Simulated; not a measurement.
Structures of equal composition on the (100) surface of rock-salt TiC: W on all Ti sites of the second plane; W on all Ti sites of the top plane. The slabs share one bottom face, and each structure is named by its start. These are constructed structures in small cells; real faces may alloy, dewet or reconstruct in larger ones, and not all known structures of the face are among them. Slabs of about 13 Å with all that they carry, Fermi-Dirac smearing of 0.1 eV. Bottom of the slabs: a bare face, its two planes held. Relaxed from the named starts with such symmetry as they have, on meshes of like density; energies extrapolated to zero smearing; no spin-orbit coupling, no U. Spin-polarised runs, if any, are marked in brackets, and their order is one that fits the cell; the others ran without spin.

Host crystal: rock-salt TiC, a metal or without a clear band gap (PBE).

These are PBE (plane waves to 420 eV, PAW) values and carry that method's errors.

Q: Rank these by energy per 1x1 cell (lowest first), as PBE gives it.

A: W on all Ti sites of the top plane (0.000 eV), W on all Ti sites of the second plane (0.231 eV)
